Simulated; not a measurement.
A structure of Si 3C slid on a glide plane off equilibrium:

```
CELL_PARAMETERS angstrom
      3.86787     0.00000     0.00000
     -1.93394     3.34968     0.00000
      1.16036     0.00000    18.94864
ATOMIC_POSITIONS crystal
  Si 0.00000 0.00000 0.00000
  Si 0.96250 0.00000 0.12500
  Si 0.28333 0.66667 0.16667
  Si 0.24583 0.66667 0.29167
  Si 0.56667 0.33333 0.33333
  Si 0.52917 0.33333 0.45833
  Si 0.85000 0.00000 0.50000
  Si 0.81250 0.00000 0.62500
  Si 0.13333 0.66667 0.66667
  Si 0.09583 0.66667 0.79167
  Si 0.41667 0.33333 0.83333
  Si 0.37917 0.33333 0.95833
```

These are PBE (plane waves to 420 eV, PAW) values and carry that method's errors. Scalar-relativistic, without spin–orbit coupling. Its k-point mesh 9×9×2, Fermi–Dirac width 0.01 eV.

Question: What forces act on the atoms (eV/Å, in the order given)?

Answer: 
```tsv
atom	Fx	Fy	Fz
Si1	-16.241	-23.667	16.416
Si2	-0.110	-0.086	0.010
Si3	0.010	-0.018	-0.012
Si4	-0.013	-0.012	-0.009
Si5	0.009	0.002	-0.005
Si6	-0.006	-0.002	0.006
Si7	0.006	0.002	-0.006
Si8	-0.009	-0.002	0.005
Si9	0.013	0.012	0.009
Si10	-0.010	0.018	0.012
Si11	0.110	0.086	-0.010
Si12	16.241	23.667	-16.416
```
